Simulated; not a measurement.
Structures of equal composition on the (0001) surface of hcp Ti: a layer of Co in place of the second plane; a layer of Co in place of the third plane. The slabs share one bottom face, and each structure is named by its start. These are constructed structures in small cells; real faces may alloy, dewet or reconstruct in larger ones, and not all known structures of the face are among them. Slabs of six planes, Co included, Fermi-Dirac smearing of 0.1 eV. Bottom of the slabs: a bare face, its two planes held. Relaxed from the named starts with such symmetry as they have, on meshes of like density; energies extrapolated to zero smearing; no spin-orbit coupling, no U. Spin-polarised runs, if any, are marked in brackets, and their order is one that fits the cell; the others ran without spin.

The numbers are results of PBE (plane waves to 420 eV, PAW), not measurements.

Rank these by energy per 1x1 cell (lowest first), as PBE gives it.

a layer of Co in place of the second plane (0.000 eV [spin, 0.7 μB a cell, mostly on the bottom Ti face, not on Co]), a layer of Co in place of the third plane (0.109 eV [spin, 0.3 μB a cell, with opposed moments on the two Ti faces and almost none on Co])
